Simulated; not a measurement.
# Point defect Ru vacancy + Pt on the Ru site (V_Ru+Pt_Ru) in hcp Ru

The numbers are results of PBE, PAW (plane waves to 420 eV), not measurements. Cell and caveats: 48-site cell; 4×4×4 shifted k-points; start: the Ru site; Ru 2.66 Å away; no spin–orbit coupling; not converged in cell size; the relaxation kept the symmetry of the starting site; relaxed from one start, so a lower configuration may exist; flagged in the runs: a host that isn't quite at rest in this cell.

Neighbours after relaxation, in Å: of the emptied site: Pt 2.61, Ru 2.63, Ru 2.64, Ru 2.64, Ru 2.65, Ru 2.65, Ru 2.71, Ru 2.71 (the shell may go on); of the Pt atom: Ru 2.67, Ru 2.67, Ru 2.69, Ru 2.69, Ru 2.69, Ru 2.73, Ru 2.73, Ru 2.74 (the shell may go on).

Formation energies E_f are those of the neutral cell. Chemical conditions: host crystal and elements as references (Δμ(Ru) = 0.00 eV, Δμ(Pt) = 0.00 eV; Pt taken from its element, since no compound that bounds it was computed at this level; only phases computed here count, gases as isolated molecules at 0 K). Reference phases: Pt: fcc Pt, Ru: hcp Ru.

The name describes the start; the neighbours show where the atoms ended.

```csv
charge,moment (μB),largest move off a lattice site (Å),"E_f, host crystal and elements as references (eV)"
0,not spin-polarised,0.05,2.48
```

Flagged in the runs: a host that isn't quite at rest in this cell.

All states together cost roughly 40 core-minutes.
